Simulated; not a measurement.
# MgB2: transverse stress against strain

MgB2 (AlB2 type, P6/mmm, 9.623 Å³/atom and stress up to 0.01 GPa in the relaxed cell, c along z) under a strain ε along a direction in the basal plane (axis x), the other axes held. PBE in a plane-wave DFT program (PAW, default set), 420 eV, 22×22×16 Γ-centred mesh, Fermi-Dirac smearing 0.10 eV; ions are relaxed, or left where forces stay under 0.02 eV/Å, within the symmetry of each cell. Stress is positive for a compressed cell.

Here s stands for strain and y for stress zz.

| strain (%) | stress zz (GPa) |
|---|---|
| -3.00 | ? |
| -1.50 | 0.55 |
| -1.00 | 0.36 |
| -0.50 | 0.18 |
| 0.00 | 0.00 |
| 0.50 | -0.16 |
| 1.00 | -0.31 |
| 1.50 | -0.46 |

**Question.** Fit y against s with a straight line, and predict the withheld value at s = -3.00.

**Answer.** Means: s 0, y 0.023. About the means, the sum of products is -2.3550 and the sum of squares of s is 7.0000; the slope is their ratio. Least squares gives y = 0.023 - 0.3364·s. Residuals (row less fit): 0.022, 0.001, -0.011, -0.023, -0.015, 0.003, 0.022; standard error 0.019 (degrees of freedom: 5). The slope gives the elastic constant C13 = about 34 GPa. At the withheld row, y = 0.023 - 0.3364 × (-3.0) = 1.032 GPa. The calculation gives 1.22 GPa, 0.188 GPa above the prediction (11.2 % of the range of y, the withheld value included). The row lies outside the fitted rows, so this is an extrapolation. From the scatter of the fitted rows alone, a prediction at this place has a standard error of 0.030 GPa, so the miss is 6.3 times that.

A polynomial of degree 2 through the 12 other runs of the series gives 1.20 there, so most of the miss is curvature that the fit leaves out. In a metal these values are sensitive to mesh and smearing; energies are taken to zero smearing, stresses follow the free energy. Rows are the converged runs of the series near zero and its far end; series whose fitted rows scatter by over a few per cent of the range, as at a crossing or softening among them, aren't shown in this form, nor equations of state whose B0' disagrees with the runs' pressures. Most that stay on the fit to the last digits aren't either.
